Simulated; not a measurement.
A structure of Pt 3C slid on a slip plane off equilibrium:

```
CELL_PARAMETERS angstrom
      2.80734     0.00000     0.00000
     -1.40367     2.43123     0.00000
      0.00000     0.81041    20.62966
ATOMIC_POSITIONS crystal
  Pt 0.00000 0.00000 0.00000
  Pt 0.31481 0.62963 0.11111
  Pt 0.62963 0.25926 0.22222
  Pt 0.94444 0.88889 0.33333
  Pt 0.25926 0.51852 0.44444
  Pt 0.57407 0.14815 0.55556
  Pt 0.88889 0.77778 0.66667
  Pt 0.20370 0.40741 0.77778
  Pt 0.51852 0.03704 0.88889
```

All values below come from PBE (plane waves to 420 eV, PAW). Scalar-relativistic, without spin–orbit coupling. Its k-point mesh 21×21×3, Fermi–Dirac width 0.05 eV.

**Question.** What forces act on the atoms (eV/Å, in the order given)?

**Answer.** 
```json
[
 {"atom": "Pt1", "Fx": "0.000", "Fy": "-0.200", "Fz": "0.389"},
 {"atom": "Pt2", "Fx": "0.000", "Fy": "0.100", "Fz": "0.117"},
 {"atom": "Pt3", "Fx": "0.000", "Fy": "-0.007", "Fz": "-0.006"},
 {"atom": "Pt4", "Fx": "0.000", "Fy": "-0.007", "Fz": "0.000"},
 {"atom": "Pt5", "Fx": "0.000", "Fy": "0.000", "Fz": "0.000"},
 {"atom": "Pt6", "Fx": "0.000", "Fy": "0.007", "Fz": "0.000"},
 {"atom": "Pt7", "Fx": "0.000", "Fy": "0.007", "Fz": "0.006"},
 {"atom": "Pt8", "Fx": "0.000", "Fy": "-0.100", "Fz": "-0.117"},
 {"atom": "Pt9", "Fx": "0.000", "Fy": "0.200", "Fz": "-0.389"}
]
```
